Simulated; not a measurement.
# O on the 1x1 (101) surface of tetragonal ZrO2 (a metastable polymorph) (cut with top plane O), one in a 2x1 cell, started at the site 'top O #2'

Level of theory: HSE06, at the PBE geometry and the start's symmetry (plane waves to 420 eV, PAW).

Model: 37-atom slab, 7.6 Å thick at the start under the adsorbate (thin: gaps and levels are the slab's own), 2x3x1 mesh, Fermi-Dirac 0.01 eV, dipole correction, single point; on the structure that PBE left under its start's symmetry; spin-polarised, no spin-orbit, no U, no dispersion correction. The starting moment vanished. The program's check for a lower electronic state was not made.

```
Property                                                                                                                                                Result
---------------------------------------------------------------------------------------------------------------  ---------------------------------------------
energy of the end state, in which the adsorbate paired with a surface O atom, against ½ O2(g) at the same level                                        0.29 eV
change of the step from the bottom to the top vacuum level, against the clean slab                                                                     0.71 eV
height of the binding atom over the mean of the host atoms within 0.3 Å of the top one                                                              1.520 bohr
magnetic moment of the cell                                                                                                                            0.00 μB
note                                                                                                             the adsorbate left its starting site by 1.1 Å
```

A negative adsorption energy means that the adsorbate is more stable on the surface than in its reference.
